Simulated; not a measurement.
# BeS under a change: biaxial strain −1.50 %, plane normal [001], relaxed out of plane

Start from BeS in the zinc blende structure (space group F-43m, No. 216; a = 4.8761 Å). Axes: x, y, z lie along the cube axes.

Modification: biaxial strain −1.50 %, plane normal [001], relaxed out of plane (Cartesian); in-plane vectors clamped, the third vector and the atoms free.

Computed with PBE (PAW, spin-orbit coupling left out). k-mesh 12×12×12 (Γ-centred); smearing 0.05 eV (Fermi–Dirac).

| quantity | base | changed | shift |
|---|---|---|---|
| volume per atom | 14.49 Å³ | 14.22 Å³ | -0.27 Å³ |
| space group | F-43m (No. 216) | I-4m2 (No. 119) | – |
| energy relative to the base (free energy F) | 0 meV/atom | +3.6 meV/atom | +3.6 meV/atom |
| pressure (mean of the normal stresses, compression positive) | 0.0 kbar | 18.1 kbar | +18.1 kbar |
| band gap | 3.15 eV | 2.99 eV | -0.16 eV |
| gap character | – | indirect, Γ → X | – |
| smallest direct gap | 5.61 eV | 5.57 eV | -0.045 eV |
| electron mass | 0.84 mₑ along k, 0.29 mₑ across (at X) | 0.81 mₑ along k, 0.29 mₑ across (at X) | – |
| valence-band top at Γ (three highest levels, from the VBM) | 0.00, 0.00, 0.00 eV | 0.00, 0.00, -0.15 eV | – |
| valley order (the lowest conduction-band minima on the path, energy above the VBM, named in the base's zone) | X along ⟨100⟩ 3.15 eV | X along [010] 2.99 eV; X along [001] 3.20 eV | – |
| out-of-plane strain | – | +1.14 % | – |
| ratio −ε⊥/ε∥ | – | 0.76 | – |

Final structure (turned so that z lies along the plane normal):

```yaml
crystal:
  lattice:
    - [3.39622, 0.00000, 0.00000]
    - [0.00000, 3.39622, 0.00000]
    - [1.69811, -1.69811, 2.46589]
  atoms:
    - { symbol: Be, position: [0.00000, 0.00000, 0.00000] }
    - { symbol: S, position: [0.75000, 0.75000, 0.50000] }
```

Masses are band curvatures over ±0.01 Å⁻¹ around the edge. Along k means along the line from Γ to the band edge. Whether these cells are dynamically stable was not tested. Labels are those of the standard path for the cell's own space group.
